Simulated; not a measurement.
TiC (rock salt; ideal stoichiometry), crystal, 64 atoms, under several static pressures. The numbers are results of PBE (plane waves, PAW), not measurements. Every row comes from its own trajectory. k-points: one point, (1/4, 1/4, 1/4); no spin polarisation or spin-orbit coupling. On one frame of each DFT run, denser k-meshes moved the pressure by -0.27 to -0.27 GPa and the forces by up to 0.11 eV/Å rms. Block errors of the runs stay below 1 K and reach ±0.02 GPa; they miss slow fluctuations and the cell's size. Runs that failed, or whose walks weren't shown free of jumps between electronic states, aren't listed.

| P (GPa) | T (K) | V (Å³/atom) | first peak of g(C-Ti) (Å) |
|---|---|---|---|
| -0.22 | 288 | 10.264 | 2.17 |
| 2.09 | 293 | 10.168 | 2.16 |
| 6.84 | 296 | ? | 2.15 |

### Question
Fit ln V linearly in P on the other rows and predict the withheld entries (an extrapolation); show the fit.

### Answer

- Volume per atom (Å³): the line through the two other rows gives ln V = 2.3277 − 0.00407 × P, so 9.973 at P = 6.84. The run gave 9.985, 0.012 above the line (4 % of the span of this column). The slope means a mean bulk modulus of about 250 GPa over this range.
